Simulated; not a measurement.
Start of a relaxation of zinc blende ZnSe, (110) cell, strained to Si (held in plane at the lattice of Si):

```yaml
crystal:
  lattice:
    - [3.86904, 0.00000, 0.00000]
    - [0.00000, 5.46735, 0.00000]
    - [0.00000, 0.00000, 4.19370]
  atoms:
    - { symbol: Zn, position: [0.00000, 0.00000, 0.00000] }
    - { symbol: Se, position: [0.50000, 0.25000, 0.00000] }
    - { symbol: Zn, position: [0.50000, 0.50000, 0.50000] }
    - { symbol: Se, position: [0.00000, 0.75000, 0.50000] }
```

Method: PBE (plane waves to 420 eV, PAW). Spin–orbit coupling is left out. Its k-point mesh 8×6×8, Fermi–Dirac width 0.01 eV.

Held fixed: cell quantities a, b, angles; free forces relaxed under 0.01 eV/Å.

Problem. What does it relax into, and how much energy is released?

Solution. The energy falls by 0.046 eV, and the end has space group Imm2, which the start had and the run cannot lower.

```yaml
crystal:
  lattice:
    - [3.86904, 0.00000, 0.00000]
    - [0.00000, 5.46735, 0.00000]
    - [0.00000, 0.00000, 4.20923]
  atoms:
    - { symbol: Zn, position: [0.00000, 0.99175, 0.00000] }
    - { symbol: Se, position: [0.50000, 0.25825, 0.00000] }
    - { symbol: Zn, position: [0.50000, 0.49175, 0.50000] }
    - { symbol: Se, position: [0.00000, 0.75825, 0.50000] }
```
